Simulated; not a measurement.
SrO in the rock salt type, held in plane at the (001) lattices named and relaxed along the normal at PBE; tensile side. Left out are strains over 5 %, unequal in-plane strains and gaps under 0.1 eV.

Levels used, each named beside its values: PBE (plane waves to 420 eV, PAW); HSE06 (plane waves to 420 eV, PAW). Geometries and values that name no level are of the first. Spin–orbit coupling is left out; PBE gaps are too small against experiment. HSE06 ran on meshes of its own (5×5×4); its edges and gaps are taken over the mesh and over extra points off it, mostly where PBE has its edges.

| in-plane lattice of | in-plane strain (%) | HSE06 gap (eV) |
|---|---|---|
| SrO +1 % | 1.000 | 4.73 |
| SrO +2 % | 2.000 | 4.67 |
| LaN | 2.210 | 4.66 |
| SrO +3 % | 3.000 | 4.61 |
| BaO -3 % | 4.070 | withheld |
| KF | 4.330 | 4.54 |

Problem. Fit y = a + b x to the rows shown by least squares, with x the second column and y the third, and predict the withheld row.

Solution. The fit gives a = 4.786 and b = -0.0572, with a root-mean-square miss of 0.002 on the rows shown. At x = 4.070 it predicts 4.55; the run gives 4.56, a miss of -0.01.
